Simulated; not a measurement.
# rock-salt TiN (1 1 0) on alpha cristobalite (1 0 0) (film strained to the substrate, faces as cut)

A periodic stack without vacuum, rock-salt TiN (1 1 0) on alpha cristobalite (1 0 0) (film strained to the substrate, faces as cut): substrate slab Si10O22, film N18Ti18, surface cells [[0, 1], [-1, 0]] and [[-1, 2], [-1, -1]], film strained by -3.5 and -2.3 %, faces O/O and NTi/NTi as cut (like faces can put a slab off its formula).

The start was prepared with a machine-learned potential, and the result is one local minimum, with the in-plane cell held and forces under 0.04 eV/Å; the film can end far from its bulk form.

Method: PBE (plane waves to 420 eV, PAW). Spin–orbit coupling is left out; the runs are not spin-polarised; PBE gaps are too small against experiment. Its k-point mesh 4×5×1, Fermi–Dirac width 0.05 eV.

interface area: 36.1 Å²
period: 23.53 Å
gaps between the outermost planes at the two interfaces: 1.45 and 1.45 Å
O–Ti contacts across the interfaces within 1.22 times the sum of covalent radii: 8, mean 2.06 Å

```
CELL_PARAMETERS angstrom
      7.09890     0.00015    -0.00017
     -0.00011     5.08287     0.04232
     -2.35680    -1.06976    23.52230
ATOMIC_POSITIONS crystal
  Si 0.88464 0.94365 0.10144
  Si 0.64772 0.42449 0.10151
  O  0.92192 0.97279 0.03484
  O  0.71841 0.72894 0.10749
  O  0.57896 0.33629 0.03535
  O  0.81829 0.23041 0.12555
  O  0.07750 0.86011 0.13892
  O  0.47154 0.39719 0.13982
  Si 0.95174 0.99954 0.30978
  Si 0.41669 0.34833 0.20377
  Si 0.71842 0.49748 0.30997
  Si 0.18005 0.84387 0.20345
  O  0.04269 0.92957 0.25111
  O  0.76615 0.81098 0.31054
  O  0.58760 0.42194 0.25181
  O  0.90535 0.31268 0.31029
  O  0.36324 0.03968 0.20948
  O  0.08739 0.94752 0.36718
  O  0.23887 0.53955 0.21419
  O  0.62305 0.43854 0.36733
  Si 0.02311 0.01193 0.51809
  Si 0.48713 0.37973 0.41601
  Si 0.78657 0.49287 0.51807
  Si 0.25194 0.87560 0.41599
  O  0.18949 0.91523 0.48013
  O  0.85242 0.79578 0.51228
  O  0.58552 0.45250 0.47969
  O  0.94140 0.29097 0.49412
  O  0.43264 0.06807 0.41089
  O  0.10561 0.06266 0.58464
  O  0.30152 0.56617 0.40596
  O  0.76165 0.42618 0.58419
  N  0.45583 0.25596 0.65202
  N  0.78870 0.92199 0.65292
  N  0.12361 0.58953 0.65259
  N  0.14310 0.10059 0.71109
  N  0.47541 0.76570 0.71042
  N  0.80793 0.43129 0.71112
  N  0.16483 0.61098 0.77758
  N  0.49833 0.27672 0.77801
  N  0.83049 0.94388 0.77802
  N  0.85300 0.45502 0.84156
  N  0.18515 0.12220 0.84154
  N  0.51867 0.78794 0.84197
  N  0.87557 0.96768 0.90849
  N  0.20801 0.63319 0.90916
  N  0.54038 0.29837 0.90841
  N  0.55977 0.80915 0.96680
  N  0.89479 0.47683 0.96683
  N  0.22787 0.14307 0.96754
  Ti 0.30773 0.43800 0.70933
  Ti 0.64193 0.09361 0.70925
  Ti 0.97562 0.76540 0.71056
  Ti 0.27825 0.93762 0.65054
  Ti 0.63269 0.57306 0.65063
  Ti 0.95384 0.25510 0.64625
  Ti 0.02060 0.78647 0.84312
  Ti 0.35160 0.45645 0.84302
  Ti 0.68681 0.12262 0.84435
  Ti 0.99671 0.27631 0.77521
  Ti 0.33190 0.94243 0.77656
  Ti 0.66290 0.61240 0.77644
  Ti 0.72964 0.14461 0.97331
  Ti 0.05069 0.82563 0.96904
  Ti 0.40514 0.46104 0.96891
  Ti 0.70783 0.63375 0.90900
  Ti 0.04164 0.30510 0.91031
  Ti 0.37582 0.96069 0.91025
```
